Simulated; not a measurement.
Start of a relaxation of (Ga,La)N alloy cell Ga15LaN16 (wurtzite start), prepared with a machine-learned potential:

```yaml
crystal:
  lattice:
    - [6.53841, 0.00000, 0.00000]
    - [-3.26921, 5.66243, 0.00000]
    - [0.00000, 0.00000, 10.56733]
  atoms:
    - { symbol: Ga, position: [0.16372, 0.33628, 0.99486] }
    - { symbol: Ga, position: [0.16860, 0.33140, 0.49972] }
    - { symbol: Ga, position: [0.16372, 0.82745, 0.99486] }
    - { symbol: Ga, position: [0.16860, 0.83720, 0.49972] }
    - { symbol: Ga, position: [0.67255, 0.33628, 0.99486] }
    - { symbol: Ga, position: [0.66280, 0.33140, 0.49972] }
    - { symbol: La, position: [0.66667, 0.83333, 0.00922] }
    - { symbol: Ga, position: [0.66667, 0.83333, 0.50038] }
    - { symbol: Ga, position: [0.33333, 0.16667, 0.24633] }
    - { symbol: Ga, position: [0.33333, 0.16667, 0.74907] }
    - { symbol: Ga, position: [0.32653, 0.66327, 0.26033] }
    - { symbol: Ga, position: [0.32621, 0.66310, 0.74168] }
    - { symbol: Ga, position: [0.83673, 0.17347, 0.26033] }
    - { symbol: Ga, position: [0.83690, 0.17379, 0.74168] }
    - { symbol: Ga, position: [0.83673, 0.66327, 0.26033] }
    - { symbol: Ga, position: [0.83690, 0.66310, 0.74168] }
    - { symbol: N, position: [0.16502, 0.33498, 0.18766] }
    - { symbol: N, position: [0.16927, 0.33073, 0.68415] }
    - { symbol: N, position: [0.16502, 0.83004, 0.18766] }
    - { symbol: N, position: [0.16927, 0.83854, 0.68415] }
    - { symbol: N, position: [0.66996, 0.33498, 0.18766] }
    - { symbol: N, position: [0.66146, 0.33073, 0.68415] }
    - { symbol: N, position: [0.66667, 0.83333, 0.22846] }
    - { symbol: N, position: [0.66667, 0.83333, 0.68845] }
    - { symbol: N, position: [0.33333, 0.16667, 0.43387] }
    - { symbol: N, position: [0.33333, 0.16667, 0.93969] }
    - { symbol: N, position: [0.32897, 0.66448, 0.44472] }
    - { symbol: N, position: [0.30036, 0.65018, 0.92439] }
    - { symbol: N, position: [0.83552, 0.17103, 0.44472] }
    - { symbol: N, position: [0.84982, 0.19964, 0.92439] }
    - { symbol: N, position: [0.83552, 0.66448, 0.44472] }
    - { symbol: N, position: [0.84982, 0.65018, 0.92439] }
```

Computed with PBE (plane waves to 420 eV, PAW). Scalar-relativistic, without spin–orbit coupling. Its k-point mesh 4×4×2, Fermi–Dirac width 0.01 eV.

Held fixed: nothing of the cell; free forces relaxed under 0.03 eV/Å.

Problem. What does it relax into, and how much energy is released?

Solution. The energy falls by 0.052 eV, and the end has space group P3m1, which the start had and the run cannot lower.

```yaml
crystal:
  lattice:
    - [6.53038, 0.00000, 0.00000]
    - [-3.26519, 5.65547, 0.00000]
    - [0.00000, 0.00000, 10.67222]
  atoms:
    - { symbol: Ga, position: [0.16329, 0.33671, 0.99477] }
    - { symbol: Ga, position: [0.16825, 0.33175, 0.50098] }
    - { symbol: Ga, position: [0.16329, 0.82658, 0.99477] }
    - { symbol: Ga, position: [0.16825, 0.83650, 0.50098] }
    - { symbol: Ga, position: [0.67342, 0.33671, 0.99477] }
    - { symbol: Ga, position: [0.66350, 0.33175, 0.50098] }
    - { symbol: La, position: [0.66667, 0.83333, 0.01044] }
    - { symbol: Ga, position: [0.66667, 0.83333, 0.49792] }
    - { symbol: Ga, position: [0.33333, 0.16667, 0.24664] }
    - { symbol: Ga, position: [0.33333, 0.16667, 0.74904] }
    - { symbol: Ga, position: [0.32689, 0.66345, 0.26016] }
    - { symbol: Ga, position: [0.32704, 0.66352, 0.74261] }
    - { symbol: Ga, position: [0.83655, 0.17311, 0.26016] }
    - { symbol: Ga, position: [0.83648, 0.17296, 0.74261] }
    - { symbol: Ga, position: [0.83655, 0.66345, 0.26016] }
    - { symbol: Ga, position: [0.83648, 0.66352, 0.74261] }
    - { symbol: N, position: [0.16559, 0.33441, 0.18635] }
    - { symbol: N, position: [0.16904, 0.33096, 0.68469] }
    - { symbol: N, position: [0.16559, 0.83117, 0.18635] }
    - { symbol: N, position: [0.16904, 0.83807, 0.68469] }
    - { symbol: N, position: [0.66883, 0.33441, 0.18635] }
    - { symbol: N, position: [0.66193, 0.33096, 0.68469] }
    - { symbol: N, position: [0.66667, 0.83333, 0.22872] }
    - { symbol: N, position: [0.66667, 0.83333, 0.68810] }
    - { symbol: N, position: [0.33333, 0.16667, 0.43425] }
    - { symbol: N, position: [0.33333, 0.16667, 0.93818] }
    - { symbol: N, position: [0.32779, 0.66389, 0.44445] }
    - { symbol: N, position: [0.30047, 0.65023, 0.92423] }
    - { symbol: N, position: [0.83611, 0.17221, 0.44445] }
    - { symbol: N, position: [0.84977, 0.19953, 0.92423] }
    - { symbol: N, position: [0.83611, 0.66389, 0.44445] }
    - { symbol: N, position: [0.84977, 0.65023, 0.92423] }
```
